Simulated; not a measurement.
Consider BN in the wurtzite structure (space group P6_3mc, No. 186; a = 2.5410 Å, c = 4.2033 Å). Axes: x lies along a and z along c of the hexagonal cell.

Computed with Kohn–Sham DFT with the PBEsol functional, run with PAW and 420 eV plane waves, without spin-orbit coupling.

For the base:

Band gap: 4.96 eV
Valence-band top at Γ: 0.00, 0.00, -0.28 eV

Now apply this change: the cell is stretched by 1.20 % along x with no lateral relaxation, atoms relaxed at fixed cell.

Q: How does this affect the band gap?

A: The band gap is nearly the same (4.96 eV against 4.97 eV).

Q: How does this affect the valence-band top at Γ?

A: The valence-band top at Γ (three highest levels, from the VBM) goes from 0.00, 0.00, -0.28 eV to 0.00, -0.09, -0.29 eV.

Q: Predict the new energy relative to the base.

A: The energy increases by 2.5 meV/atom.

Q: What does the calculation give for the stress after the change?

A: The stress (xx, yy, zz, yz, xz, xy; compression positive) comes out as (-10.95, -1.63, -0.74, 0.00, 0.00, 0.00) GPa.

The cells carry an imposed strain or load. No phonon test of stability was made.
